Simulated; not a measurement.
Starting geometry of a relaxation of a model of amorphous Si₂₈O₂₈C₁₄, as a machine-learned potential (CHGNet) left it. It is a model cell: composition and starting density were chosen by hand, and all elements were melted together.

```xyz
70
Lattice="10.2828 0.0000 0.0000 0.0000 10.2828 0.0000 0.0000 0.0000 10.2828" Properties=species:S:1:pos:R:3 pbc="T T T"
Si     1.5103     7.1340     0.2534
Si     3.2502     5.4147     8.7633
Si     1.2931     6.3930     3.9958
Si     6.8187     9.0970     4.1029
Si     9.5181     3.5819     0.6200
Si     2.4392     3.1142     7.1236
Si     8.3952     0.7335     9.7776
Si     3.7464     0.7164     8.4374
Si     6.6086     9.1311     9.3490
Si     2.4123     1.1835     3.2808
Si     7.7529     1.1693     5.9493
Si     8.7482     8.4501     7.3680
Si     6.1929     5.9435     9.5027
Si     5.4215     1.6719     2.3571
Si     4.0510     8.9910     5.8624
Si     6.3201     3.6388     4.6027
Si     7.0228     3.2665     9.1957
Si     8.8498     7.0227    10.0730
Si     0.4502    10.2210     1.7380
Si     9.2644     4.8486     5.2946
Si     5.4546     1.6432     9.8099
Si     9.6591     2.8542     7.6103
Si     1.9410     9.6585     4.8614
Si     0.3704     3.6727     2.8465
Si     7.6078     6.7728     3.7968
Si     3.9029     5.3383     5.6674
Si     6.6394     6.3231     6.3940
Si     3.1215     8.2993     2.6164
O      4.0715     1.3357     3.2325
O      3.4021     1.8147     7.2014
O      0.0796     6.0916     5.1299
O      7.1195     0.3816     7.2957
O      5.3865     9.2533     4.9146
O      9.2142     7.3093     8.4917
O      4.5645     6.0150     9.5130
O      4.8414     2.3194     0.9522
O      9.6485     3.6903     4.1821
O      6.8081     2.4838     5.6786
O      6.3046     2.8476     3.1467
O      6.7750     6.7099     2.3167
O      7.4567     7.7533     6.5352
O      7.7605     0.0869     4.7219
O      5.0334     6.5570     5.9994
O      1.0086     2.7238     7.8121
O      6.7275     4.5763    10.2299
O      9.5373     0.0599     0.5491
O      2.8034     7.6535     1.1175
O      0.3355     8.7296     2.5999
O      9.2038     1.6902     6.5207
O      2.7733     5.9608     4.6612
O      5.1863     8.6591     8.4636
O      9.3676     4.2922     6.8481
O      6.6769     5.7560     7.9314
O      4.8014     4.1759     4.8912
O      1.6458     2.6524     3.2767
O      2.0055     6.3816     9.1644
C      0.4503     5.9431     1.2316
C      3.1857     4.6960     7.1844
C      6.6112     9.0978     2.2165
C      6.3401     0.1139     1.6679
C      6.9806     7.5338     0.0838
C      0.8635     5.4301     2.4862
C      6.7124     7.8281     1.5434
C      8.7947     2.6027     9.3440
C      6.6296     0.3225     0.2329
C      7.9102     9.9123     8.2185
C      9.5840     5.4698     0.4563
C      4.4183     9.4355     7.6561
C      1.4466     8.3204     3.5363
C      7.4125     5.2860     4.9752
```

These are PBE, scalar-relativistic without spin-orbit coupling (plane waves to 420 eV, PAW) values and carry that method's errors. Sampling: the zone centre alone; Fermi-Dirac width 0.02 eV; no spin polarisation. The cell may change its volume and shape.

Cut-offs for bonds: Si-Si 2.60 Å, Si-O 2.28 Å, Si-C 2.19 Å, O-O 1.58 Å, O-C 1.68 Å, C-C 1.78 Å. Two cations that share two anions don't count as bonded, nor two that share one unless they lie closer than Si-Si 2.38 Å, Si-C 2.00 Å, C-C 1.63 Å.

Question: What does the relaxation do?

Answer: The energy falls by 93 meV/atom in 26 steps, and the largest force component goes from 2.03 to 0.027 eV/Å. Self-consistency was reached. The volume changes by -5.4 %, to 1028.5 Å³ (the energy change holds a step of up to some meV/atom where a fresh plane-wave basis is taken at the new cell). Stress components of up to 0.0 GPa stay. Mean coordination at one set of cut-offs (metal atoms count anions alone where O, N, F or Cl are present): Si 3.43 to 3.79, O 2.00 to 2.07, C 3.43 to 3.43. A later run seeded with moments lost them.

Question: Which 6 atoms move most, and how (Å, apart from the cell's own change and a common shift)?

Answer: 
| atom | dx | dy | dz |
|---|---|---|---|
| O47 | -0.97 | 0.97 | -0.02 |
| Si1 | -0.56 | 0.06 | 0.33 |
| Si2 | -0.02 | 0.57 | 0.09 |
| Si28 | -0.26 | -0.39 | 0.28 |
| Si17 | -0.09 | 0.01 | -0.54 |
| O56 | -0.05 | 0.11 | 0.53 |
